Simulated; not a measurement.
For AlH3 (R-3c, No. 167; start mp-23933), LDA (PAW) gives:

| Property | Result |
|---|---|
| equilibrium lattice constant a | 4.294 Å |
| lattice parameter c | 11.687 Å |
| enthalpy of formation (from fcc Al and H2 gas; static lattice at 0 K, no zero-point energy) | -0.133 eV/atom |

Task: What does PBE-D3(BJ) (plane waves, PAW) give for the same quantities?

Result: 
- lattice constant a: 4.340 Å (goes up by 1.1 %)
- lattice parameter c: 11.735 Å (rises by 0.4 %)
- formation enthalpy: -0.027 eV/atom (moves by +0.106 eV/atom)

Changes are worked out from the printed values.

Unless a cell is named, each level is at its own relaxed cell (LDA 7.78, PBE-D3(BJ) 7.98 Å³/atom).

Caveats: the relaxation could not lower the start's symmetry, so the cell can be a saddle point above a distorted one (LDA, PBE-D3(BJ)). The program's density-functional and Hartree–Fock values are scalar-relativistic unless marked +SOC, with PAW data made under PBE.

A start named mp-… is a Materials Project structure, which can be a computed phase never made.
